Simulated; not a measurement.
Reference: SnO2 (P4_2/mnm), PBE, rigid bands (plane waves, PAW, scalar-relativistic); axes and stresses refer to this cell.

```
CELL_PARAMETERS angstrom
      4.76912     0.00000     0.00000
      0.00000     4.76912     0.00000
      0.00000     0.00000     3.21204
ATOMIC_POSITIONS crystal
  Sn 0.00000 0.00000 0.00000
  Sn 0.50000 0.50000 0.50000
  O  0.30627 0.30627 0.00000
  O  0.69373 0.69373 0.00000
  O  0.80627 0.19373 0.50000
  O  0.19373 0.80627 0.50000
```

hole mass along z: 2.0 mₑ
hole mass along x: 1.45 mₑ
electron mass along z: 0.181 mₑ

Task: Change: uniaxial stress along c of 8 GPa (compression positive). What happens to hole mass along z, hole mass along x, electron mass along z?

Result: hole mass along z grows to 2.2 mₑ; hole mass along x drops to 1.39 mₑ; electron mass along z goes up to 0.193 mₑ.

Masses are for dilute carriers at 300 K, harmonic means over directions unless an axis is named. Spin-orbit coupling is left out unless a row names it. Stresses and pressures are the targets of the relaxation.  The structure type is held under load, also where the real crystal would transform.
